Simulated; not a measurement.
Starting structure for the (30-32) surface of hcp Ti in its 1x1 cell, outermost plane spacing 0.80 Å in the ideal cut.

```
CELL_PARAMETERS angstrom
      2.93864     0.00000     0.00000
      0.00000    14.85386     0.00000
      0.00000     0.00000    26.50000
ATOMIC_POSITIONS crystal
  Ti 0.00000 0.88731 0.30452
  Ti 0.50000 0.05398 0.30452
  Ti 0.50000 0.53441 0.33459
  Ti 0.00000 0.70108 0.33459
  Ti 0.00000 0.18151 0.36467
  Ti 0.50000 0.34817 0.36467
  Ti 0.50000 0.82860 0.39474
  Ti 0.00000 0.99527 0.39474
  Ti 0.00000 0.47570 0.42482
  Ti 0.50000 0.64237 0.42482
  Ti 0.50000 0.12280 0.45489
  Ti 0.00000 0.28946 0.45489
  Ti 0.00000 0.76989 0.48496
  Ti 0.50000 0.93656 0.48496
  Ti 0.50000 0.41699 0.51504
  Ti 0.00000 0.58366 0.51504
  Ti 0.00000 0.06409 0.54511
  Ti 0.50000 0.23075 0.54511
  Ti 0.50000 0.71119 0.57518
  Ti 0.00000 0.87785 0.57518
  Ti 0.00000 0.35828 0.60526
  Ti 0.50000 0.52495 0.60526
  Ti 0.50000 0.00538 0.63533
  Ti 0.00000 0.17205 0.63533
  Ti 0.00000 0.65248 0.66541
  Ti 0.50000 0.81914 0.66541
  Ti 0.50000 0.29957 0.69548
  Ti 0.00000 0.46624 0.69548
```

The numbers are results of PBE (plane waves to 420 eV, PAW), not measurements.

Slab: 28 atoms, 10.4 Å thick at the start (thin: gaps and levels are the slab's own); k 13x3x1, smearing 0.1 eV, dipole-corrected; all atoms relaxed; symmetry of the start imposed; no spin, no spin-orbit, no U.

Problem. Which atoms move most when this structure relaxes, how far, and what energy is gained?

Solution. the energy falls by 0.37 eV. Moves over a fifth of the largest (Å, atoms counted from 1):

```csv
atom,Δx,Δy,Δz
Ti2,0.00,-0.16,0.16
Ti27,0.00,0.16,-0.16
Ti5,0.00,-0.10,0.12
Ti24,0.00,0.10,-0.12
Ti4,0.00,-0.05,0.13
Ti25,0.00,0.05,-0.13
Ti1,0.00,-0.02,0.11
Ti9,0.00,0.03,-0.10
Ti12,0.00,0.02,-0.11
Ti17,0.00,-0.02,0.11
Ti20,0.00,-0.03,0.10
Ti28,0.00,0.02,-0.11
Ti11,0.00,-0.02,0.08
Ti18,0.00,0.02,-0.08
Ti3,0.00,-0.01,0.07
Ti8,0.00,-0.01,0.07
Ti21,0.00,0.01,-0.07
Ti26,0.00,0.01,-0.07
Ti14,0.00,-0.01,0.06
Ti15,0.00,0.01,-0.06
```

Path of the relaxation:

| step | E − E_final (eV) | largest force component (eV/Å) |
|---|---|---|
| 1 | 0.373 | 0.431 |
| 2 | 0.071 | 0.271 |
| 3 | 0.010 | 0.068 |
| 4 | 0.003 | 0.039 |
| 5 | 0.000 | 0.019 |
